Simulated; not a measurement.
# Response to strain in Pd

The parent structure is Pd in the fcc (Cu type) structure (space group Fm-3m, No. 225; a = 3.9455 Å; relaxed with 0.1 eV smearing). Axes: x, y, z lie along the cube axes.

Strains are applied to the cell and any free atomic positions relax.

Method: PBE, no SOC.

Notes on the quantities. pressure: mean of the normal stresses, compression positive; energy relative to the base: free energy F.

| change | pressure | volume per atom | energy relative to the base |
|---|---|---|---|
| base | 0.0 GPa | 15.35 Å³ | 0 meV/atom |
| uniaxial strain ε_zz = −3.00 % | 5.6 GPa | 14.89 Å³ | +9.3 meV/atom |
| uniaxial strain ε_zz = −2.50 % | 4.5 GPa | 14.97 Å³ | +6.4 meV/atom |
| uniaxial strain ε_zz = −2.00 % | 3.6 GPa | 15.05 Å³ | +4.0 meV/atom |
| uniaxial strain ε_zz = −1.00 % | 1.7 GPa | 15.20 Å³ | +1.0 meV/atom |
| uniaxial strain ε_zz = −0.50 % | 0.8 GPa | 15.28 Å³ | +0.2 meV/atom |
| uniaxial strain ε_zz = +0.50 % | -0.8 GPa | 15.43 Å³ | +0.2 meV/atom |
| uniaxial strain ε_zz = +1.50 % | -2.4 GPa | 15.59 Å³ | +2.1 meV/atom |
| uniaxial strain ε_zz = +2.50 % | -3.8 GPa | 15.74 Å³ | +5.7 meV/atom |
| uniaxial strain ε_zz = +3.00 % | -4.5 GPa | 15.82 Å³ | +8.2 meV/atom |

No phonon test of stability was made. The final runs are not spin-polarised. Pd lies near a magnetic instability that expansion can trigger; it was not tested.
